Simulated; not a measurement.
rock salt MgO, (001) cell, strained to ZnO -3.0% (held in plane at the lattice of ZnO strained by -3 %): strain -1.26 and -1.26 % in plane, +0.88 % along the normal after relaxing.

```xyz
4
Lattice="2.9699 0.0000 0.0000 0.0000 2.9699 0.0000 0.0000 0.0000 4.2910" Properties=species:S:1:pos:R:3 pbc="T T T"
Mg     0.0000     0.0000     0.0000
O      1.4850     1.4850     0.0000
Mg     1.4850     1.4850     2.1455
O      0.0000     0.0000     2.1455
```

Methods: PBE (plane waves to 420 eV, PAW); r2SCAN (plane waves to 500 eV, PAW); PBE with spin-orbit coupling (plane waves to 420 eV, PAW); HSE06 (plane waves to 420 eV, PAW); HSE06 with spin-orbit coupling (plane waves to 420 eV, PAW). Geometries and values that name no level are of the first. Values not marked SOC have no spin–orbit coupling; PBE gaps are too small against experiment. Its k-point mesh 10×10×7, Fermi–Dirac width 0.01 eV. HSE06 ran on meshes of its own (7×7×5, 6×6×4); its edges and gaps are taken over the mesh and over extra points off it, mostly where PBE has its edges.

All levels ran on one geometry.

```json
[
 {"level": "PBE", "mesh": "10×10×7", "gap (eV)": "4.59", "valence edge over the mean potential (eV)": "5.06", "conduction edge (eV)": "9.65"},
 {"level": "r2SCAN", "mesh": "10×10×7", "gap (eV)": "5.47", "valence edge over the mean potential (eV)": "4.65", "conduction edge (eV)": "10.11"},
 {"level": "HSE06", "mesh": "7×7×5", "gap (eV)": "?", "valence edge over the mean potential (eV)": "?", "conduction edge (eV)": "?"},
 {"level": "PBE+SOC", "mesh": "10×10×7", "gap (eV)": "4.58", "valence edge over the mean potential (eV)": "5.07", "conduction edge (eV)": "9.65"},
 {"level": "HSE06+SOC", "mesh": "6×6×4", "gap (eV)": "?", "valence edge over the mean potential (eV)": "?", "conduction edge (eV)": "?"}
]
```

Task: Complete the blanks.

Result: 
- HSE06, gap (eV): 6.30
- HSE06, valence edge over the mean potential (eV): 3.82
- HSE06, conduction edge (eV): 10.13
- HSE06+SOC, gap (eV): 6.30
- HSE06+SOC, valence edge over the mean potential (eV): 3.83
- HSE06+SOC, conduction edge (eV): 10.13
